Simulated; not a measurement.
Take GaSb in the zinc blende structure (space group F-43m, No. 216; a = 6.132 Å) as the base.

Calculations: Kohn–Sham DFT with the r2SCAN functional, run with PAW and 500 eV plane waves, without spin-orbit coupling.

One change was made to it. Results:

The band gap falls by 0.28 eV, from 0.41 eV to 0.13 eV; the volume per atom shrinks by 10.00 Å³, from 28.83 Å³ to 18.83 Å³.

Q: Which change produced these results?
A. pressure 4.2 GPa
B. pressure 60 GPa
C. pressure −1 GPa
D. pressure 18 GPa
E. pressure 1.8 GPa

A: B, pressure 60 GPa. For comparison, the band gap in the other runs: pressure 1.8 GPa gives 0.65 eV; pressure −1 GPa gives 0.26 eV; pressure 4.2 GPa gives 0.84 eV; pressure 18 GPa gives 0.74 eV.

Spin-orbit coupling, missing from the scalar runs, can matter with Sb. Load acts through the strain it causes; cell and atoms are relaxed under it. No phonon test of stability was made. Tetrahedral semiconductors of this kind turn to denser phases somewhere between about 1 and 50 GPa; those were not computed, so compressed cells here can lie past the real transition. The zero or small gap of GaSb under pressure 60 GPa and GaSb under pressure −1 GPa can change with the level of theory.
